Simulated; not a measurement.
Base system: Zn in the hcp (Mg type) structure (space group P6_3/mmc, No. 194).

```xyz
2
Lattice="2.6226 0.0000 0.0000 -1.3113 2.2713 0.0000 0.0000 0.0000 5.1887" Properties=species:S:1:pos:R:3 pbc="T T T"
Zn     0.0000     1.5142     3.8915
Zn     1.3113     0.7571     1.2972
```

Cartesian axes are those of the cell as printed.

Method: PBE/PAW, without spin-orbit coupling.

Before the change:

The shortest interatomic distance is 2.623 Å.

It is then changed as follows: a free-standing slab of 3 layers (3 atoms) is cut normal to the z axis, with 15 Å of vacuum and the in-plane cell held at bulk.

### Question
How does this affect the excess energy per area of both faces?

### Answer
The excess energy per area of both faces (slab less bulk energy over the cell's area: twice a surface energy) comes out as 0.6 J/m² (uncertain by up to 0.08 J/m²).

### Question
Estimate the effect on the layer's space group.

### Answer
The layer's space group (with vacuum) is P-6m2 (No. 187).

### Question
Predict the new change of the spacing d12 from its bulk value of 2.594 Å.

### Answer
The change of the spacing d12 from its bulk value of 2.594 Å comes out as -1.6 %.

Slab and bulk use different k-meshes, which limits the precision of the excess energy. Relaxations can't break the symmetry they start with, and stability was not tested.
